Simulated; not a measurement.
BaTiO3, response to strain

Base system: BaTiO₃ (space group Amm2, No. 38).

```
BaTiO3
1.0
    3.97086     0.00000     0.00000
    0.00000     2.89202     2.91784
    0.00000    -2.89202     2.91784
Ba Ti O
1 1 3
Direct
  0.00000   0.00848   0.00848
  0.50000   0.52477   0.52477
  0.50000   0.97290   0.48993
  0.50000   0.48993   0.97290
  0.00000   0.48382   0.48382
```

Cartesian axes are those of the cell as printed.

Strains are applied to the cell and any free atomic positions relax; under biaxial strain the out-of-plane vector relaxes too; under stress the whole cell relaxes.

Computed with PBE/PAW, no spin-orbit coupling, earlier PAW set.

Notes on the quantities. energy relative to the base: free energy F; pressure: mean of the normal stresses, compression positive.

| variant | energy relative to the base | smallest direct gap | volume per atom | gap character | pressure |
|---|---|---|---|---|---|
| base | 0 meV/atom | 2.92 eV | 13.40 Å³ | indirect, T → Γ | 0.01 GPa |
| biaxial strain +0.65 %, plane normal [001], relaxed out of plane | +1.0 meV/atom | 2.94 eV | 13.54 Å³ | indirect, T → Γ | -1.27 GPa |
| biaxial strain +0.66 %, plane normal [001], relaxed out of plane | +1.1 meV/atom | 2.94 eV | 13.54 Å³ | indirect, T → Γ | -1.29 GPa |
| isotropic strain +3.85 % | +50 meV/atom | 3.13 eV | 15.01 Å³ | indirect, T → Γ–Z (33 % along) | -8.67 GPa |
| uniaxial strain ε_xx = −2.56 % | +7.6 meV/atom | 2.97 eV | 13.06 Å³ | indirect, T → Γ | 4.17 GPa |
| uniaxial strain ε_xx = +4.23 % | +17 meV/atom | 2.82 eV | 13.97 Å³ | indirect, T → Γ | -5.02 GPa |
| uniaxial strain ε_zz = +0.68 % | +0.3 meV/atom | 2.97 eV | 13.49 Å³ | indirect, T → Γ | -0.51 GPa |
| uniaxial stress, 3 GPa tension along x | +2.2 meV/atom | 2.75 eV | 13.42 Å³ | indirect, T → Γ | – |
| tensor shear ε_yz = +1.00 % | +0.2 meV/atom | 2.87 eV | 13.40 Å³ | indirect, E → Γ | 0.06 GPa |

Stability under load was not tested beyond the relaxation. The final runs are not spin-polarised. This is not the structure that BaTiO3 has at room temperature and ambient pressure. k-point labels follow each cell's own Brillouin zone.
